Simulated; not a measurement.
A junction of MgTe and AgI (zinc blende or diamond type) with the (110) plane, the lattice of AgI, plain interfaces has a valence offset of -0.07 eV and a conduction offset of -0.51 eV (AgI less MgTe; cell of 7/7 layers).

Plane-wave PAW runs of the program at 420 eV without spin–orbit coupling: superlattices relaxed at PBE give the line-up of the potential, and HSE06 the edges of the strained bulks, on coarser meshes and at the points of PBE's edges. Conduction edges are the lowest valleys, and lattices are PBE's, which mostly lie over measured ones. Materials are held in the type named, stable or not, and perovskites are cubic and untilted by symmetry.

The pair is picked from cases where an offset moves by 0.05 eV or more; larger jumps than 0.2 eV per 1 % of strain, or 0.6 eV, are left out as doubtful line-ups.

Q: How do they change on going to the lattice of MgTe, all else kept?

A: The valence offset moves by +0.15 eV to +0.08 eV, and the conduction offset moves by -0.10 eV to -0.61 eV; the alignment goes from staggered or broken to straddling.
